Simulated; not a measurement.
**BaTiO3: biaxial strain −4.07 %, plane normal [110], relaxed out of plane**

Start from BaTiO₃ in the cubic perovskite structure (space group Pm-3m, No. 221; a = 3.994 Å). Axes: x, y, z lie along the cube axes.

Now apply this change: compressive biaxial strain of 4.07 % in the plane normal to [110], as in epitaxy on a mismatched substrate; the out-of-plane cell vector and the atoms relax.

Computed with r2SCAN (plane waves to 500 eV, PAW, spin-orbit coupling left out), earlier PAW set. k-mesh 8×8×8 (Γ-centred); smearing 0.05 eV (Fermi–Dirac).

- Volume per atom = 12.02 Å³ (base 12.75 Å³)
- Space group = Cmmm (No. 65) (base Pm-3m (No. 221))
- Shortest interatomic distance = 1.916 Å (base 1.997 Å)
- Energy relative to the base (free energy F) = +57 meV/atom
- Pressure (mean of the normal stresses, compression positive) = 12.59 GPa (base 0.00 GPa)
- Band gap = 2.00 eV (base 2.18 eV)
- Gap character = direct at Γ
- Valence-band top at Γ (three highest levels, from the VBM) = 0.00, -0.22, -0.43 eV
- Out-of-plane strain = +2.50 %
- Ratio −ε⊥/ε∥ = 0.61
- Mean in-plane stress (compression positive) = +18.9 GPa

Final structure (turned so that z lies along the plane normal):

```xyz
5
Lattice="3.8318 0.0000 0.0000 0.0000 5.4190 0.0000 0.0000 2.7095 2.8950" Properties=species:S:1:pos:R:3 pbc="T T T"
Ba     0.0000     0.0000     0.0000
Ti     1.9159     2.7095     0.0000
O      1.9159     4.0643     1.4475
O      0.0000     2.7095     0.0000
O      1.9159     1.3548     1.4475
```

Cost of the whole job for the changed cell (relaxation, final SCF and bands): very roughly 2.5 core-minutes.

Whether these cells are dynamically stable was not tested. The final runs are not spin-polarised. Many cubic perovskites are stable only at high temperature; tilts and polar distortions were not tested. This is not the structure that BaTiO3 has at room temperature and ambient pressure. Labels are those of the standard path for the cell's own space group.

The program is a code for electronic structure.
